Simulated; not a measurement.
A computed series for VPbO3: pressure series

The parent structure is VPbO3 in the cubic perovskite structure (space group Pm-3m, No. 221; a cell from a computed database, its experimental status unchecked).

Space group Pm-3m (No. 221); a = 3.8448 Å, b = 3.8448 Å, c = 3.8448 Å, α = 90.00°, β = 90.00°, γ = 90.00°

```
atom  site  symmetry       x       y       z
----  ----  --------  ------  ------  ------
V       1b      m-3m  0.5000  0.5000  0.5000
Pb      1a      m-3m  0.0000  0.0000  0.0000
O       3c    4/mm.m  0.0000  0.5000  0.5000
```

Cell and atoms are relaxed at each pressure.

Method: DFT with PBEsol, PAW potentials and a 420 eV plane-wave cutoff, no SOC.

```csv
pressure (GPa),volume per atom (Å³/atom)
-2,11.482
-1,11.424
0,11.367
0.3,11.351
0.7,11.329
1.5,?
5,11.106
7.5,10.987
10,10.874
```

Fit the third-order Birch–Murnaghan form P(V) = (3B₀/2)[(V₀/V)^(7/3) − (V₀/V)^(5/3)]·[1 + (3/4)(B₀′ − 4)((V₀/V)^(2/3) − 1)] (squares taken in P) to the rows shown and predict the withheld row.

Least squares on the printed values gives V₀ = 11.367 Å³/atom, B₀ = 204 GPa, B₀′ = 4.5; this predicts 11.286 Å³/atom, and the run gives 11.285 Å³/atom, in agreement.

Load acts through the strain it causes; cell and atoms are relaxed under it. No phonon test of stability was made. No other phases were tried under pressure. Starting moments died away, wholly or in part, for the base; another magnetic solution may exist. No Hubbard U is applied, and correlation can decide whether such a compound is a metal. The final runs are not spin-polarised. An odd electron count without spin: VPbO3. Many cubic perovskites are stable only at high temperature; tilts and polar distortions were not tested.
